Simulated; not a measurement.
**YSi2 (1 1 0) on Si0.75Ge0.25, ordered (1 1 1) (film strained to the substrate, started from cuts of the bulks and a machine-learned relaxation)**

A periodic stack without vacuum, YSi2 (1 1 0) on Si0.75Ge0.25, ordered (1 1 1) (film strained to the substrate, started from cuts of the bulks and a machine-learned relaxation): substrate slab Ge5Si15, film Y5Si10, surface cells [[1, 0], [0, 1]] and [[1, 0], [-1, 1]], film strained by -4.8 and -0.8 %, outermost planes GeSi/Si and SiY/SiY as cut, which need not be the usual terminations and can put a slab off its formula.

The start was prepared with a machine-learned potential, and the result is one local minimum, with the in-plane cell held and forces under 0.04 eV/Å; the film can end far from its bulk form.

All values below come from PBE (plane waves to 420 eV, PAW). Spin–orbit coupling is left out; the runs are not spin-polarised; PBE gaps are too small against experiment. Its k-point mesh 9×5×1, Fermi–Dirac width 0.05 eV.

- interface area: 26.5 Å²
- period: 27.70 Å
- gaps between the outermost planes at the two interfaces: 1.91 and 1.31 Å
- Si–Si contacts across the interfaces within 1.22 times the sum of covalent radii: 3, mean 2.49 Å
- Ge–Y contacts across the interfaces within 1.22 times the sum of covalent radii: 2, mean 3.04 Å
- Si–Y contacts across the interfaces within 1.22 times the sum of covalent radii: 2, mean 2.91 Å
- Ge–Si contacts across the interfaces within 1.22 times the sum of covalent radii: 1, mean 2.57 Å

```xyz
35
Lattice="3.9119 0.0002 -0.0434 -3.9114 6.7755 0.1242 2.2956 -2.4902 27.6486" Properties=species:S:1:pos:R:3 pbc="T T T"
Ge    -1.3457     5.2826     1.0693
Ge     2.6014     1.5675     4.0399
Ge    -1.2745     3.7707     7.4061
Ge     2.6706    -0.7410    10.3918
Ge     2.7045     1.4144    13.8074
Si     0.6191     3.2578     1.1019
Si    -1.3204     6.0339     3.4071
Si     0.6380     2.7988     3.3930
Si     0.6457     4.9967     4.2672
Si     2.6271     1.5151     6.4758
Si     0.6727     4.9736     6.6319
Si     0.6795     0.4416     7.3081
Si    -1.2483     3.7199     9.8330
Si     0.7057     0.4509     9.6761
Si     0.7160     2.6316    10.6303
Si     2.6974    -0.7968    12.7838
Si     0.7401     2.5985    13.0392
Si     0.7505     4.8864    13.6795
Si     2.7288     0.4360    16.0907
Si     0.7686     5.7682    15.8935
Y      2.7895     2.3958    18.4672
Si     0.8266     4.6702    18.0764
Si     0.8341     0.2610    18.2433
Y      2.8107    -1.0454    20.3713
Si     0.8571     1.1818    20.4329
Si     0.8542     3.5453    20.4074
Y      2.8346     2.2749    22.5129
Si     0.8790     4.5150    22.5752
Si     4.7922     0.0744    22.5051
Y      2.8565    -1.2280    24.4799
Si     0.9047     0.8671    24.8931
Si     0.9027     3.3057    24.6304
Y      2.8782     2.2510    26.4366
Si     0.9240     4.5005    26.7967
Si     4.8510     0.0459    27.3290
```
